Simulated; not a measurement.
wurtzite ZnS, (0001) cell, strained to CdO (ZnS held in this type, which need not be the stable form; held in plane at the PBE lattice of wurtzite CdO, a hypothetical form, since CdO is rocksalt in nature): strain -4.55 and -4.55 % in plane, +2.76 % along the normal after relaxing.

```yaml
crystal:
  lattice:
    - [3.66995, 0.00000, 0.00000]
    - [-1.83498, 3.17827, 0.00000]
    - [0.00000, 0.00000, 6.47787]
  atoms:
    - { symbol: Zn, position: [0.33333, 0.66667, 0.00777] }
    - { symbol: S, position: [0.33333, 0.66667, 0.36823] }
    - { symbol: Zn, position: [0.66667, 0.33333, 0.50777] }
    - { symbol: S, position: [0.66667, 0.33333, 0.86823] }
```

Methods: PBE (plane waves to 420 eV, PAW); r2SCAN (plane waves to 500 eV, PAW); PBE with spin-orbit coupling (plane waves to 420 eV, PAW); HSE06 (plane waves to 420 eV, PAW); HSE06 with spin-orbit coupling (plane waves to 420 eV, PAW). Geometries and values that name no level are of the first. Values not marked SOC have no spin–orbit coupling; PBE gaps are too small against experiment. Its k-point mesh 12×12×5, Fermi–Dirac width 0.01 eV. HSE06 ran on meshes of its own (6×6×3); its edges and gaps are taken over the mesh and over extra points off it, mostly where PBE has its edges.

All levels ran on one geometry.

| level | mesh | gap (eV) | valence edge over the mean potential (eV) | conduction edge (eV) |
|---|---|---|---|---|
| PBE | 12×12×5 | 2.00 | 3.00 | 5.00 |
| r2SCAN | 12×12×5 | 2.54 | 2.73 | 5.28 |
| HSE06 | 6×6×3 | 3.21 | 2.28 | 5.48 |
| PBE+SOC | 12×12×5 | 1.98 | 3.02 | 5.00 |
| HSE06+SOC | 6×6×3 | 3.18 | 2.30 | 5.48 |
